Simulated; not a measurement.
A structure of (Al,Ti)N alloy cell Al5Ti3N8 (rock salt start) off equilibrium:

```xyz
32
Lattice="-4.1733 4.1691 4.1647 4.1655 -4.1691 4.1570 4.1733 4.1691 -4.1647" Properties=species:S:1:pos:R:3 pbc="T T T"
Al     4.1101     2.0977    -2.0488
Al     4.2123     0.0000    -0.0224
Al     4.1920    -2.1541     2.0440
Ti     2.0547     4.1691    -2.0193
Al    -0.0483     0.0000    -0.0218
Ti     2.0463     2.1068     0.0444
Ti     2.1187     0.0000     2.0350
Al     4.1920     2.1541     2.0440
Al     2.0919    -2.0689     4.1657
Ti     0.0708     4.1691    -0.0397
Al    -0.0632     2.0714     2.1159
Ti     2.0333     4.1691     2.0234
Al     0.0728     0.0000     4.1477
Al     2.0919     2.0688     4.1657
Al    -2.0719     4.1691     2.0789
Ti    -2.1270     2.0623     4.2091
N      2.0419     0.0000     4.2107
N     -2.0919     2.1516     2.0241
N      2.2252     4.1691     0.0018
N      0.0624     2.0732     4.1617
N      2.0769     2.0854     2.1627
N      0.0553     0.0000     6.2360
N     -0.0852     6.3378     0.0013
N      2.0783     0.0000    -0.0741
N     -0.0777     4.1691     2.1545
N      2.0769    -2.0854     2.1627
N      6.2462     0.0000    -0.0005
N     -0.0852     2.0005     0.0013
N      2.0814     2.0176    -2.1406
N     -0.0042     0.0000     2.0888
N      4.2357     2.0959    -0.0030
N      4.1742     0.0000     1.9742
```

The numbers are results of PBE (plane waves to 420 eV, PAW), not measurements. Spin–orbit coupling is left out; the runs are not spin-polarised. Its k-point mesh 4×4×4, Fermi–Dirac width 0.05 eV.

Task: What forces act on the atoms (eV/Å, in the order given), and what is the pressure?

Result: 
```json
[
 {"atom": "Al1", "Fx": "0.199", "Fy": "-0.051", "Fz": "-0.083"},
 {"atom": "Al2", "Fx": "0.067", "Fy": "0.000", "Fz": "0.057"},
 {"atom": "Al3", "Fx": "0.072", "Fy": "0.127", "Fz": "0.088"},
 {"atom": "Ti4", "Fx": "-0.469", "Fy": "0.000", "Fz": "0.741"},
 {"atom": "Al5", "Fx": "-0.059", "Fy": "0.000", "Fz": "0.135"},
 {"atom": "Ti6", "Fx": "-0.352", "Fy": "1.176", "Fz": "-0.207"},
 {"atom": "Ti7", "Fx": "0.281", "Fy": "0.000", "Fz": "0.472"},
 {"atom": "Al8", "Fx": "0.072", "Fy": "-0.127", "Fz": "0.088"},
 {"atom": "Al9", "Fx": "-0.154", "Fy": "-0.155", "Fz": "0.048"},
 {"atom": "Ti10", "Fx": "0.533", "Fy": "0.000", "Fz": "0.118"},
 {"atom": "Al11", "Fx": "0.199", "Fy": "0.051", "Fz": "-0.083"},
 {"atom": "Ti12", "Fx": "-0.280", "Fy": "0.000", "Fz": "-0.863"},
 {"atom": "Al13", "Fx": "-0.165", "Fy": "0.000", "Fz": "0.103"},
 {"atom": "Al14", "Fx": "-0.154", "Fy": "0.155", "Fz": "0.048"},
 {"atom": "Al15", "Fx": "-0.108", "Fy": "0.000", "Fz": "-0.107"},
 {"atom": "Ti16", "Fx": "-0.352", "Fy": "-1.176", "Fz": "-0.207"},
 {"atom": "N17", "Fx": "0.022", "Fy": "0.000", "Fz": "-0.291"},
 {"atom": "N18", "Fx": "0.022", "Fy": "-0.269", "Fz": "0.317"},
 {"atom": "N19", "Fx": "-0.031", "Fy": "0.000", "Fz": "0.019"},
 {"atom": "N20", "Fx": "-0.278", "Fy": "0.162", "Fz": "0.017"},
 {"atom": "N21", "Fx": "0.045", "Fy": "-0.252", "Fz": "-0.392"},
 {"atom": "N22", "Fx": "-0.236", "Fy": "0.000", "Fz": "0.096"},
 {"atom": "N23", "Fx": "0.430", "Fy": "-0.324", "Fz": "-0.028"},
 {"atom": "N24", "Fx": "0.021", "Fy": "0.000", "Fz": "0.432"},
 {"atom": "N25", "Fx": "0.327", "Fy": "0.000", "Fz": "-0.275"},
 {"atom": "N26", "Fx": "0.045", "Fy": "0.252", "Fz": "-0.392"},
 {"atom": "N27", "Fx": "0.127", "Fy": "0.000", "Fz": "-0.073"},
 {"atom": "N28", "Fx": "0.430", "Fy": "0.324", "Fz": "-0.028"},
 {"atom": "N29", "Fx": "0.022", "Fy": "0.269", "Fz": "0.317"},
 {"atom": "N30", "Fx": "0.185", "Fy": "0.000", "Fz": "-0.274"},
 {"atom": "N31", "Fx": "-0.278", "Fy": "-0.162", "Fz": "0.017"},
 {"atom": "N32", "Fx": "-0.181", "Fy": "0.000", "Fz": "0.189"}
]
```

Pressure: -2.31 GPa.
